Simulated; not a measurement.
Structures of equal composition on the (100) surface of rock-salt TiC: a layer of W, one atom over each C; a layer of W, one atom over each Ti. The slabs share one bottom face, and each structure is named by its start. These are constructed structures in small cells; real faces may alloy, dewet or reconstruct in larger ones, and not all known structures of the face are among them. Slabs of about 13 Å with all that they carry, Fermi-Dirac smearing of 0.1 eV. Bottom of the slabs: a bare face, its two planes held. Relaxed from the named starts with such symmetry as they have, on meshes of like density; energies extrapolated to zero smearing; no spin-orbit coupling, no U. Spin-polarised runs, if any, are marked in brackets, and their order is one that fits the cell; the others ran without spin.

Host crystal: rock-salt TiC, a metal or without a clear band gap (PBE).

These are PBE (plane waves to 420 eV, PAW) values and carry that method's errors.

**Question.** Put the candidates in order of energy per 1x1 cell, lowest first, for PBE.

**Answer.** a layer of W, one atom over each C (0.000 eV), a layer of W, one atom over each Ti (1.439 eV (4 C–W bonds formed; 5 C–Ti bonds broke))
